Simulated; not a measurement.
For Y (Fm-3m, No. 225, 1 atoms in the cell; start mp-9; another form than the element's usual one), LDA (PAW) gives:

equilibrium lattice constant a: 4.902 Å
bulk modulus B0: 45.6 GPa
cohesive energy: 4.91 eV/atom

What does r²SCAN (PAW) give for the same quantities?


- lattice constant a: 5.102 Å (goes up by 4.1 %)
- bulk modulus: 37.2 GPa (shrinks by 18 %)
- cohesive energy: 4.03 eV/atom (decreases by 0.88 eV/atom)

Changes are worked out from the printed values.

Unless a cell is named, each level is at its own relaxed cell (LDA 29.45, r²SCAN 33.19 Å³/atom).

The crystal itself was run without spin with LDA, r²SCAN; a magnetic state was not tried in these runs. The free atom behind the cohesive energy was run with one unpaired electron under LDA but three under r²SCAN. The real Y atom's ground state has one (4d¹5s²), so part of the change in cohesive energy can come from the atom's state and not from the crystal.

Caveats: the bulk modulus is −V dP/dV from two relaxed cells at ±2 % in volume (LDA, r²SCAN); the relaxation could not lower the start's symmetry, so the cell can be a saddle point above a distorted one (LDA, r²SCAN). The program's density-functional and Hartree–Fock values are scalar-relativistic unless marked +SOC, with PAW data made under PBE.

A start named mp-… is a Materials Project structure, which need not be a measured phase.
